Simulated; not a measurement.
Several settings converged on a (001) slab of KBr (cut from a parent of space group no. 225; 8 atoms in the cell)

```xyz
8
Lattice="4.6436 0.0000 0.0000 -4.6436 4.6436 0.0000 0.0000 0.0000 23.8505" Properties=species:S:1:pos:R:3 pbc="T T T"
Br    -2.3218     2.3218    10.2835
Br     0.0000     0.0000     7.0000
Br    -2.3218     2.3218    16.8505
Br     0.0000     0.0000    13.5670
K      0.0000     0.0000    10.2835
K     -2.3218     2.3218     7.0000
K      0.0000     0.0000    16.8505
K     -2.3218     2.3218    13.5670
```

Base method: PBE (plane waves, PAW).

Base settings: basis.ecutwfc = 420 eV; kpoints.mp_grid.grid = 5 5 1; hamiltonian.xc = pbe; hamiltonian.pseudopotentials = {kind: paw} (the program's default PAW files); scf.occupations.method = fermi_dirac; scf.occupations.width = 0.01 eV.

The count of work is k-points × plane waves × bands × iterations; it is no time. Core times come from one kind of shared machine, to one figure; runs under 30 s give none.

**The k-point mesh**

Only quantities that move along the ladder and can be compared are tabulated.

| kpoints.mp_grid.grid | free energy less the last step's (meV/atom) | largest difference of a force vector from the last step's (eV/Å) | gap on the mesh (eV) | count of work / last | core time / last (rough) |
|---|---|---|---|---|---|
| 2 2 1 | 20.59 | 0.011 | 4.389 | 0.055 | – |
| 3 3 1 | 1.08 | 0.001 | 4.410 | 0.055 | – |
| 4 4 1 | 0.09 | 0.000 | 4.411 | 0.11 | – |
| 5 5 1 | 0.01 | 0.000 | 4.412 | 0.11 | – |
| 6 6 1 | 0.00 | 0.000 | 4.412 | 0.18 | – |
| 7 7 1 | 0.00 | 0.000 | 4.412 | 0.18 | – |
| 9 9 1 | 0.00 | 0.000 | 4.412 | 0.27 | – |
| 10 10 1 | 0.00 | 0.000 | 4.412 | 0.38 | 0.4 |
| 12 12 1 | 0.00 | 0.000 | 4.412 | 0.51 | 0.6 |
| 14 14 1 | 0.00 | 0.000 | 4.412 | 0.65 | 0.7 |
| 16 16 1 | 0.00 | 0.000 | 4.412 | 0.82 | 0.9 |
| 19 19 1 | 0.00 | 0.000 | 4.412 | 1.0 | 1 |

Coarsest kpoints.mp_grid.grid that holds the forces within 0.005 eV/Å of the last step, with all finer ones: 3 3 1, at 0.055 of the last step's count of work; the step before is off by 0.011 eV/Å.

Coarsest kpoints.mp_grid.grid that holds the free energy within 2 meV/atom of the last step, with all finer ones: 3 3 1, at 0.055 of the last step's count of work; the step before is off by 21 meV/atom.

**The depth of the slab**

On a (001) slab of KBr (cut from a parent of space group no. 225; 4 atoms in the cell), and deeper slabs.

The mesh stays at the base's, so the ladder's end is converged at best in this setting alone.

Only quantities that move along the ladder and can be compared are tabulated.

| atoms | gap on the mesh (eV) | count of work / last |
|---|---|---|
| 4 | 4.382 | 0.092 |
| 8 | 4.412 | 0.26 |
| 12 | 4.426 | 0.42 |
| 16 | 4.434 | 0.68 |
| 20 | 4.439 | 1.0 |

Smallest size that holds the gap on the mesh within 0.05 eV of the last step, with all finer ones: 8, at 0.26 of the last step's count of work; the step before is off by 0.057 eV.

On the base run: the starting cell has typed, rounded lattice constants, without a prior relaxation at this level. The slab is cut from that crystal, and its faces are unrelaxed. Its lattice was rescaled by up to half a per cent. Spin polarisation is off, as suits a closed-shell ionic insulator with non-polar faces; a gap of a slab can lie between surface states.

Keys are those of the program.
